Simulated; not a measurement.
Related cells compared by their work function (top / bottom face where they differ).

Cell A: a sheet of composition Li2 laid out as a (110) plane of Li (bcc, Im-3m), 2 atoms, oblique cell of 3.44 × 2.98 Å (8.4 Å²), symmetry Cmme, 2.3 Å thick under 16 Å of vacuum, in-plane vectors held at the crystal's; planes from bottom to top: Li × 2; all atoms within 0.5 Å of the crystal's sites, so no reconstruction; a model cell; spin state with PBE: run without spin, k-point mesh 16×19×1.
```yaml
crystal:
  lattice:
    - [3.43758, 0.00000, 0.00000]
    - [1.71879, 2.43074, 0.00000]
    - [0.00000, 0.00000, 18.43074]
  atoms:
    - { symbol: Li, position: [0.50000, 0.00000, 0.43821] }
    - { symbol: Li, position: [0.00000, 0.00000, 0.56179] }
```

Cell B: a slab of Li (bcc, Im-3m) cut along (110), 4 atoms, oblique cell of 3.44 × 2.98 Å (8.4 Å²), symmetry Cmme, 7.1 Å thick under 16 Å of vacuum, in-plane vectors held at the crystal's; planes from bottom to top: Li × 4; all atoms within 0.5 Å of the crystal's sites, so no reconstruction; spin state with PBE: run without spin, k-point mesh 16×19×1.
```xyz
4
Lattice="3.4376 0.0000 0.0000 1.7188 2.4307 0.0000 0.0000 0.0000 23.2922" Properties=species:S:1:pos:R:3 pbc="T T T"
Li     1.7188     0.0000     8.1061
Li     0.0000     0.0000    10.4416
Li     1.7188     0.0000    12.8507
Li     0.0000     0.0000    15.1861
```

Cell C: a slab of Li (bcc, Im-3m) cut along (110), 8 atoms, oblique cell of 3.44 × 2.98 Å (8.4 Å²), symmetry Cmme, 16.8 Å thick under 16 Å of vacuum, in-plane vectors held at the crystal's; planes from bottom to top: Li × 8; all atoms within 0.5 Å of the crystal's sites, so no reconstruction; spin state with PBE: run without spin, k-point mesh 16×19×1.
```yaml
crystal:
  lattice:
    - [3.43758, 0.00000, 0.00000]
    - [1.71879, 2.43074, 0.00000]
    - [0.00000, 0.00000, 33.01517]
  atoms:
    - { symbol: Li, position: [0.50000, 0.00000, 0.24555] }
    - { symbol: Li, position: [0.00000, 0.00000, 0.31596] }
    - { symbol: Li, position: [0.50000, 0.00000, 0.38926] }
    - { symbol: Li, position: [0.00000, 0.00000, 0.46308] }
    - { symbol: Li, position: [0.50000, 0.00000, 0.53692] }
    - { symbol: Li, position: [0.00000, 0.00000, 0.61074] }
    - { symbol: Li, position: [0.50000, 0.00000, 0.68404] }
    - { symbol: Li, position: [0.00000, 0.00000, 0.75445] }
```

Cell D: a slab of Li (bcc, Im-3m) cut along (110), 16 atoms, oblique cell of 3.44 × 2.98 Å (8.4 Å²), symmetry Cmme, 36.3 Å thick under 16 Å of vacuum, in-plane vectors held at the crystal's; planes from bottom to top: Li × 16; all atoms within 0.5 Å of the crystal's sites, so no reconstruction; spin state with PBE: run without spin, k-point mesh 16×19×1.
```xyz
16
Lattice="3.4376 0.0000 0.0000 1.7188 2.4307 0.0000 0.0000 0.0000 52.4611" Properties=species:S:1:pos:R:3 pbc="T T T"
Li     1.7188     0.0000     8.0800
Li     0.0000     0.0000    10.4059
Li     1.7188     0.0000    12.8350
Li     0.0000     0.0000    15.2800
Li     1.7188     0.0000    17.7185
Li     0.0000     0.0000    20.1530
Li     1.7188     0.0000    22.5851
Li     0.0000     0.0000    25.0153
Li     1.7188     0.0000    27.4458
Li     0.0000     0.0000    29.8760
Li     1.7188     0.0000    32.3080
Li     0.0000     0.0000    34.7426
Li     1.7188     0.0000    37.1811
Li     0.0000     0.0000    39.6260
Li     1.7188     0.0000    42.0552
Li     0.0000     0.0000    44.3811
```

Computed with an electronic-structure code (plane waves, PAW), the program's default PAW set, cutoff 420 eV, 500 eV for r2SCAN. The structures are at rest with PBE, within the held lattices; other levels are single points on them. Neutral cells; Fermi-Dirac smearing of at most 0.10 eV in the solids, energies taken to zero width. The lattices are those relaxed with PBE or held as stated, so at other levels the solids can be strained, which adds to the spread. No structure search was made; lower ones may exist. Values are for these cell sizes. A dispersion term ran beside these levels; it doesn't touch the electrons. Vacuum level less Fermi level; the slabs are metallic.

Question: What does r2SCAN give for the work function (top / bottom face where they differ) of each cell (eV)?

Answer: 
```tsv
cell	r2SCAN
A	3.39
B	3.30
C	3.23
D	3.24
```

With r2SCAN the top face's value is lowest for C and highest for A.

Question: And at the other levels?

Answer: 
| cell | PBE |
|---|---|
| A | 3.39 |
| B | 3.29 |
| C | 3.24 |
| D | 3.24 |

With PBE the top face's value is lowest for C and D and highest for A.

The program is an electronic-structure code.
